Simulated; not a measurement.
A computed series for Mo: response to strain

Start from Mo in the bcc (W type) structure (space group Im-3m, No. 229; relaxed with 0.1 eV smearing).

```xyz
1
Lattice="-1.5806 1.5806 1.5806 1.5806 -1.5806 1.5806 1.5806 1.5806 -1.5806" Properties=species:S:1:pos:R:3 pbc="T T T"
Mo     0.0000     0.0000     0.0000
```

Cartesian axes are those of the cell as printed.

Strains are applied to the cell and any free atomic positions relax.

The values are results of DFT with PBE, PAW potentials and a 420 eV plane-wave cutoff, without spin-orbit coupling, not measurements.

Notes on the quantities. energy relative to the base: free energy F.

| uniaxial strain ε_zz (%) | energy relative to the base (meV/atom) |
|---|---|
| 0 | 0.0 |
| 0.5 | 0.6 |
| 1 | 2.2 |
| 1.5 | 4.9 |
| 2 | 8.7 |
| 2.5 | ? |
| 3 | 19.0 |

**Question.** Fit ΔE = Aε² + Bε³ (ε in %) to the rows shown and predict the withheld row.

**Answer.** Least squares on the printed values gives A = 2.28 and B = -0.055 meV/atom (largest residual 0.0 meV/atom); this predicts 13.4 meV/atom, and the run gives 13.4 meV/atom, in agreement.

No phonon test of stability was made. All final runs are without spin polarisation.
